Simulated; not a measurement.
Cell and atoms of amorphous Al48O74H2 on fcc Al (001): The frame is taken from a snapshot of dynamics held at 600 K (mean kinetic temperature of the stretch 652 K), run with the CHGNet potential and a short-range wall. O atoms were pushed apart under 1.9 Å during the dynamics, to hinder bonds among them. The film was packed at a set density and make-up, and crystal atoms are held in the hot stages. The stretch lasted under a few ps.

```
Al56HO37
1.0
   11.43239     0.00000     0.00000
    0.00000    11.43239     0.00000
    0.00000     0.00000    19.32484
Al O H
112 74 2
Direct
  0.09450   0.13753   0.05579
  0.10903   0.35149   0.02699
  0.16350   0.58318   0.01683
  0.05758   0.92962   0.01048
  0.34411   0.18153   0.99867
  0.34722   0.42077   0.01214
  0.37106   0.69232   0.03992
  0.27459   0.90726   0.96526
  0.60056   0.14393   0.00145
  0.64869   0.42870   0.00875
  0.59680   0.65973   0.01249
  0.66718   0.95744   0.94669
  0.85092   0.11634   0.00499
  0.88568   0.34820   0.04046
  0.88146   0.57229   0.01540
  0.86208   0.84902   0.01130
  0.01117   0.97357   0.14609
  0.01641   0.26157   0.16598
  0.02218   0.50922   0.12671
  0.01507   0.74037   0.10788
  0.30095   0.00887   0.08495
  0.27059   0.28378   0.11746
  0.27798   0.51466   0.13804
  0.22597   0.79081   0.11465
  0.54962   0.98094   0.10646
  0.52699   0.26389   0.09477
  0.50398   0.51495   0.10813
  0.49882   0.75246   0.13700
  0.78083   0.01188   0.13725
  0.77480   0.25083   0.14815
  0.76858   0.52660   0.12794
  0.73768   0.77358   0.12568
  0.17788   0.08713   0.21706
  0.17516   0.35562   0.23277
  0.12252   0.62716   0.20935
  0.14793   0.84581   0.24676
  0.40792   0.15423   0.19662
  0.41362   0.40947   0.22318
  0.35900   0.66767   0.23606
  0.37548   0.91803   0.20875
  0.61734   0.11941   0.22577
  0.64225   0.38982   0.21120
  0.60500   0.61714   0.22035
  0.63408   0.87037   0.22425
  0.93249   0.11034   0.26654
  0.89353   0.41796   0.23851
  0.88448   0.64319   0.23626
  0.87859   0.87299   0.23463
  0.00222   0.96672   0.36564
  0.03736   0.26660   0.34944
  0.05436   0.50045   0.31555
  0.96532   0.74496   0.34917
  0.30395   0.94403   0.33551
  0.31373   0.17791   0.32222
  0.31173   0.44030   0.34183
  0.20539   0.66504   0.35234
  0.55350   0.97950   0.33194
  0.51809   0.28541   0.30458
  0.52391   0.52956   0.33109
  0.52576   0.75622   0.36139
  0.75252   0.02656   0.36023
  0.75035   0.25803   0.30695
  0.79072   0.45030   0.37005
  0.74864   0.76446   0.31542
  0.45767   0.16549   0.43391
  0.48731   0.34087   0.53928
  0.27075   0.49594   0.54239
  0.82877   0.99085   0.51267
  0.12003   0.37699   0.65676
  0.00286   0.39934   0.50499
  0.04080   0.72446   0.91968
  0.00549   0.85269   0.60418
  0.59944   0.75308   0.83299
  0.21565   0.30326   0.47103
  0.46195   0.93480   0.82960
  0.84633   0.18934   0.81551
  0.39117   0.64282   0.90053
  0.03058   0.17796   0.92439
  0.73368   0.95231   0.73551
  0.72923   0.26545   0.48863
  0.57132   0.81459   0.69484
  0.60935   0.12104   0.75816
  0.67032   0.56259   0.71186
  0.20739   0.66714   0.62887
  0.56042   0.33825   0.66400
  0.89820   0.46067   0.75857
  0.59010   0.04208   0.50987
  0.98639   0.39131   0.89294
  0.62600   0.36155   0.82812
  0.15615   0.53242   0.83745
  0.37293   0.77898   0.47418
  0.61822   0.59456   0.47278
  0.08190   0.77508   0.76164
  0.32049   0.89595   0.68442
  0.95417   0.58104   0.65052
  0.12969   0.80863   0.48085
  0.31470   0.04000   0.54396
  0.41854   0.18462   0.86194
  0.89209   0.62077   0.48450
  0.20228   0.01417   0.81632
  0.33003   0.67960   0.77339
  0.92900   0.06442   0.71085
  0.34722   0.40481   0.85876
  0.70827   0.57639   0.88158
  0.93090   0.21238   0.57767
  0.71070   0.80472   0.57224
  0.83536   0.84426   0.84336
  0.09022   0.09646   0.47807
  0.50239   0.58399   0.58805
  0.14890   0.24177   0.78694
  0.70114   0.16717   0.62839
  0.31731   0.16515   0.69498
  0.47247   0.12094   0.94150
  0.67599   0.91506   0.51637
  0.67246   0.53304   0.39665
  0.06163   0.23636   0.44286
  0.83560   0.58940   0.71209
  0.34134   0.35522   0.52006
  0.01163   0.45888   0.69253
  0.95351   0.53735   0.55655
  0.42776   0.87645   0.38623
  0.62146   0.69855   0.74394
  0.21244   0.50986   0.62769
  0.28127   0.14269   0.78895
  0.13188   0.84901   0.94244
  0.01194   0.96616   0.66458
  0.28349   0.30202   0.38822
  0.06077   0.30883   0.58644
  0.66934   0.49101   0.79765
  0.15904   0.61826   0.92983
  0.72960   0.60293   0.98376
  0.17392   0.66922   0.77755
  0.80844   0.89398   0.92625
  0.89516   0.70735   0.96436
  0.69344   0.88805   0.65289
  0.56204   0.64540   0.90189
  0.18294   0.90092   0.74646
  0.00181   0.51646   0.83070
  0.90910   0.33508   0.82294
  0.19446   0.38104   0.82908
  0.41578   0.77577   0.83104
  0.87163   0.84419   0.56264
  0.44500   0.07285   0.51220
  0.90321   0.49059   0.43783
  0.32804   0.64825   0.55309
  0.04655   0.70969   0.67006
  0.66390   0.42602   0.91193
  0.56602   0.25029   0.48269
  0.10782   0.12810   0.85167
  0.96809   0.08634   0.52935
  0.30673   0.04539   0.64162
  0.96704   0.76259   0.83161
  0.85136   0.00632   0.42274
  0.24168   0.73249   0.43385
  0.12993   0.78757   0.57078
  0.89060   0.13870   0.90862
  0.00194   0.73287   0.44285
  0.38280   0.48602   0.93126
  0.30980   0.73078   0.68104
  0.76352   0.30142   0.40098
  0.22040   0.14865   0.51419
  0.14791   0.44095   0.48872
  0.46965   0.90727   0.72857
  0.56040   0.50946   0.66226
  0.34259   0.07753   0.38928
  0.86746   0.32274   0.52658
  0.90363   0.45543   0.96098
  0.55652   0.48514   0.52694
  0.08824   0.95761   0.43970
  0.36299   0.56058   0.81882
  0.36363   0.76307   0.95639
  0.50510   0.07981   0.81847
  0.30028   0.26113   0.91754
  0.58382   0.05161   0.41491
  0.58647   0.89208   0.87456
  0.31384   0.96440   0.87870
  0.51609   0.71237   0.45852
  0.73990   0.67518   0.50077
  0.30147   0.89594   0.50982
  0.61374   0.69582   0.61032
  0.75261   0.70641   0.84804
  0.84971   0.17022   0.65076
  0.20395   0.27372   0.69865
  0.73840   0.12431   0.53702
  0.46882   0.32027   0.83427
  0.69744   0.23359   0.81254
  0.41628   0.27385   0.66082
  0.62043   0.82033   0.98505
```

Level of theory: PBE, scalar-relativistic without spin-orbit coupling (plane waves to 420 eV, PAW). Sampling: a 2×2×1 Γ-centred mesh; Fermi-Dirac width 0.1 eV; no spin polarisation.

What static pressure (without the ions' kinetic part) does the frame have on this sampling and cutoff?

50.3 kbar

Which atoms bear the largest forces, and how large is the r.m.s. force component?

O132 (5.39 eV/Å along [0.44, -0.74, 0.51]), Al93 (4.37 eV/Å along [-0.77, 0.58, -0.24]), O130 (4.28 eV/Å along [-0.17, -0.06, -0.98]), Al101 (3.97 eV/Å along [-0.03, 0.76, -0.66]), O134 (3.81 eV/Å along [0.99, 0.03, -0.13]), O129 (3.77 eV/Å along [0.38, 0.72, -0.58]), Al81 (3.70 eV/Å along [0.45, -0.33, -0.83]), O152 (3.60 eV/Å along [0.98, 0.19, -0.04]). The r.m.s. component is 1.07 eV/Å.
